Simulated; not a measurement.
The structure below was relaxed with PBEsol, PAW, 420 eV (scalar-relativistic without spin-orbit coupling).

```yaml
crystal:
  lattice:
    - [4.52308, 0.00000, 0.00000]
    - [-2.26154, 3.91710, 0.00000]
    - [0.00000, 0.00000, 5.46661]
  atoms:
    - { symbol: Cd, position: [0.66667, 0.33333, 0.75000] }
    - { symbol: Cd, position: [0.33333, 0.66667, 0.25000] }
    - { symbol: Si, position: [0.66667, 0.33333, 0.25000] }
    - { symbol: Si, position: [0.33333, 0.66667, 0.75000] }
```

### Question
Find the space group and the Wyckoff positions.

### Answer
Space group P6₃/mmc (No. 194); a = b = 4.5231 Å, c = 5.4666 Å, α = β = 90.00°, γ = 120.00°

```json
[
 {"atom": "Cd", "site": "2c", "symmetry": "-6m2", "x": "0.3333", "y": "0.6667", "z": "0.2500"},
 {"atom": "Si", "site": "2d", "symmetry": "-6m2", "x": "0.6667", "y": "0.3333", "z": "0.2500"}
]
```

No phonon test of stability was made. All final runs are without spin polarisation. The cell was made from CdS by this change: S → Si; the result is a hypothetical phase, not in the database extracts checked. CdSi (to P6_3/mmc) changed shape or symmetry markedly on relaxing and may have left the parent's structure type.
